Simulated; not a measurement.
**A computed series for HfS2: alloy series**

Take HfS2 in the CdI2 type structure (space group P-3m1, No. 164; a = 3.6057 Å, c = 5.7676 Å; layered, stacked along the Cartesian z axis) as the base.

The other end (x = 1) is TaS2 in the CdI2 type structure (space group P-3m1, No. 164; layered, stacked along the Cartesian z axis): 18.51 Å³/atom, gap zero in this undistorted three-atom cell, which can't hold the charge-density wave of the real low-temperature phase, an insulator.

Ta replaces a fraction x of Hf; each row is one arrangement (x, atoms in the cell, starting space group or random), fully relaxed.

Level of theory: PBE-D3(BJ) (PAW, no SOC).

Candidates:
(a) x(Ta) = 0.25, 12 atoms, P-1
(b) x(Ta) = 0.75, 12 atoms, P2/m (arrangement B)
(c) x(Ta) = 0.667, 9 atoms, R-3
(d) x(Ta) = 0.5, 6 atoms, P2/m

For the base:

| Item | Value |
|---|---|
| Volume per atom | 21.65 Å³ |

Question: Order them by volume per atom, highest first.

Answer: (a) x(Ta) = 0.25, 12 atoms, P-1 (20.69 Å³), (d) x(Ta) = 0.5, 6 atoms, P2/m (19.89 Å³), (c) x(Ta) = 0.667, 9 atoms, R-3 (19.38 Å³), (b) x(Ta) = 0.75, 12 atoms, P2/m (arrangement B) (19.25 Å³)

These are small ordered cells, not random alloys; other orderings at the same x differ. Spin-orbit coupling, missing from the scalar runs, can matter with Hf. No phonon test of stability was made. The final runs are not spin-polarised. An odd electron count without spin: Hf3TaS8, TaS2, HfTa3S8 and HfTaS4.
